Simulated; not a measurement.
Cell and atoms of amorphous Ag₁₀Ge₁₄Se₃₂: The frame is taken from the quench, at a set temperature of 300 K (mean kinetic temperature of the stretch 304 K), run with the CHGNet potential and a short-range wall. The volume is set by the preparation, not predicted. It is a model cell: composition and starting density were chosen by hand, and all elements were melted together. Levels lie close to the Fermi energy in this frame, and no moments were tried. The stretch lasted under a few ps.

```yaml
crystal:
  lattice:
    - [11.58249, 0.00000, 0.00000]
    - [0.00000, 11.58249, 0.00000]
    - [0.00000, 0.00000, 11.58249]
  atoms:
    - { symbol: Ag, position: [0.06093, 0.16976, 0.10671] }
    - { symbol: Ag, position: [0.97838, 0.68506, 0.38309] }
    - { symbol: Ag, position: [0.66691, 0.01586, 0.14899] }
    - { symbol: Ag, position: [0.38524, 0.53063, 0.36458] }
    - { symbol: Ag, position: [0.48222, 0.06147, 0.34022] }
    - { symbol: Ag, position: [0.21311, 0.26639, 0.90452] }
    - { symbol: Ag, position: [0.80154, 0.83275, 0.26661] }
    - { symbol: Ag, position: [0.17975, 0.23207, 0.61592] }
    - { symbol: Ag, position: [0.09746, 0.49678, 0.54796] }
    - { symbol: Ag, position: [0.73690, 0.02744, 0.40920] }
    - { symbol: Ge, position: [0.03687, 0.43523, 0.20071] }
    - { symbol: Ge, position: [0.50757, 0.35319, 0.21072] }
    - { symbol: Ge, position: [0.42333, 0.62811, 0.73214] }
    - { symbol: Ge, position: [0.48927, 0.66478, 0.99292] }
    - { symbol: Ge, position: [0.26090, 0.20493, 0.28948] }
    - { symbol: Ge, position: [0.77802, 0.39042, 0.44817] }
    - { symbol: Ge, position: [0.60163, 0.69968, 0.47260] }
    - { symbol: Ge, position: [0.28228, 0.87940, 0.11375] }
    - { symbol: Ge, position: [0.87592, 0.20197, 0.68789] }
    - { symbol: Ge, position: [0.00958, 0.82994, 0.05775] }
    - { symbol: Ge, position: [0.57890, 0.09323, 0.79181] }
    - { symbol: Ge, position: [0.38390, 0.29085, 0.78517] }
    - { symbol: Ge, position: [0.97887, 0.79540, 0.75768] }
    - { symbol: Ge, position: [0.89073, 0.54219, 0.89802] }
    - { symbol: Se, position: [0.47403, 0.87251, 0.04124] }
    - { symbol: Se, position: [0.08655, 0.85165, 0.58993] }
    - { symbol: Se, position: [0.00556, 0.96505, 0.21949] }
    - { symbol: Se, position: [0.79898, 0.68944, 0.55410] }
    - { symbol: Se, position: [0.52014, 0.55822, 0.18832] }
    - { symbol: Se, position: [0.79645, 0.22841, 0.32480] }
    - { symbol: Se, position: [0.88781, 0.41919, 0.64022] }
    - { symbol: Se, position: [0.33378, 0.43720, 0.64449] }
    - { symbol: Se, position: [0.60644, 0.60840, 0.82269] }
    - { symbol: Se, position: [0.83737, 0.72485, 0.06525] }
    - { symbol: Se, position: [0.86488, 0.51468, 0.27463] }
    - { symbol: Se, position: [0.77571, 0.82322, 0.70846] }
    - { symbol: Se, position: [0.04429, 0.60347, 0.77821] }
    - { symbol: Se, position: [0.97821, 0.97254, 0.90454] }
    - { symbol: Se, position: [0.18464, 0.69358, 0.49052] }
    - { symbol: Se, position: [0.36924, 0.08469, 0.70398] }
    - { symbol: Se, position: [0.66698, 0.96496, 0.92145] }
    - { symbol: Se, position: [0.98438, 0.35822, 0.99895] }
    - { symbol: Se, position: [0.43535, 0.27248, 0.39407] }
    - { symbol: Se, position: [0.00988, 0.11652, 0.56924] }
    - { symbol: Se, position: [0.66446, 0.25778, 0.13617] }
    - { symbol: Se, position: [0.59297, 0.47971, 0.47527] }
    - { symbol: Se, position: [0.59127, 0.84560, 0.31624] }
    - { symbol: Se, position: [0.57406, 0.28532, 0.86536] }
    - { symbol: Se, position: [0.11569, 0.31705, 0.38633] }
    - { symbol: Se, position: [0.68409, 0.13369, 0.62082] }
    - { symbol: Se, position: [0.45344, 0.77534, 0.59993] }
    - { symbol: Se, position: [0.18978, 0.04401, 0.97196] }
    - { symbol: Se, position: [0.16799, 0.71359, 0.14691] }
    - { symbol: Se, position: [0.27089, 0.98573, 0.31856] }
    - { symbol: Se, position: [0.29635, 0.35066, 0.13544] }
    - { symbol: Se, position: [0.29562, 0.65680, 0.89311] }
```

These are PBE-D3(BJ), scalar-relativistic without spin-orbit coupling, PAW (unnamed code default set, large-core Se) (plane waves to 420 eV) values and carry that method's errors. Sampling: one k-point at (1/4, 1/4, 1/4); Fermi-Dirac width 0.05 eV; no spin polarisation. One k-point is coarse where levels lie close to the Fermi energy, as here: forces can move by some tenths of an eV/Å on a denser mesh.

Task: What static pressure (without the ions' kinetic part) does the frame have on this sampling and cutoff?

Result: -9.3 kbar

Task: Which atoms bear the largest forces, and how large is the r.m.s. force component?

Result: Ge12 (1.78 eV/Å along [-0.99, -0.02, -0.12]), Se35 (1.63 eV/Å along [-0.71, 0.28, 0.64]), Ge18 (1.61 eV/Å along [-0.20, 0.95, 0.24]), Ge19 (1.53 eV/Å along [-0.12, 0.32, 0.94]), Ge24 (1.39 eV/Å along [-0.79, -0.39, 0.48]), Ge16 (1.38 eV/Å along [0.77, 0.64, 0.04]), Ge20 (1.34 eV/Å along [-0.29, 0.36, 0.89]), Ge11 (1.31 eV/Å along [0.97, 0.13, -0.20]). The r.m.s. component is 0.54 eV/Å.
